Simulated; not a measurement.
Worked sum: energy of one form of HgS over another

Subject: the energy of one form of HgS over another. The value is E(A) − E(B), in meV per atom.

A: HgS (zinc blende, F-43m), 2 atoms in the cell. Conventional cell: a = 5.9130 Å, b = 5.9130 Å, c = 5.9130 Å, α = 90.00°, β = 90.00°, γ = 90.00°.

B: HgS (P3₂21), 6 atoms in the cell.
```
CELL_PARAMETERS angstrom
      4.16599     0.00000     0.00000
     -2.08299     3.60785     0.00000
      0.00000     0.00000     9.50728
ATOMIC_POSITIONS crystal
  Hg 0.71488 0.00000 0.66667
  Hg 0.00000 0.71488 0.33333
  Hg 0.28512 0.28512 0.00000
  S  0.49764 0.00000 0.16667
  S  0.00000 0.49764 0.83333
  S  0.50236 0.50236 0.50000
```

Method: PAW, neutral cells at 0 K with nuclei at rest, on structures from PBE+D3(BJ). The program runs with its default PAW set. Other levels take these structures. The lattices are those relaxed with PBE+D3(BJ), so at other levels the solids can be strained, which adds to the spread. The PBE and RPBE energies below hold no dispersion term. Spin-orbit coupling is left out.

Total energies of the cells in eV, at zero smearing width. They compare only within one column; the weights balance every element.

```tsv
cell	atoms	weight	PBE	RPBE
A: HgS (zinc blende)	2	+3	-14715.79704	-14733.85290
B: HgS (P3₂21)	6	−1	-44147.32235	-44201.43222
```

PBE: 3 × (-14715.79704) − (-44147.32235) = -0.069 eV; dividing by 6 atoms gives -11 meV/atom.

RPBE: 3 × (-14733.85290) − (-44201.43222) = -0.126 eV; dividing by 6 atoms gives -21 meV/atom.

Both levels put zinc blende lower, which is the wrong order: cinnabar (B) is the stable form of HgS at room temperature, and zinc blende is the high-temperature form. The missing dispersion matters here, as adding the D3(BJ) term to PBE puts cinnabar lower.

What the PBE value alone would imply: Against the thermal energy at 300 K, k_BT = 25.9 meV, the difference of 11.5 meV per atom is 0.44 k_BT. To turn the order at 1000 K, where k_BT = 86.2 meV, the higher one would need 0.13 k_B per atom more entropy.
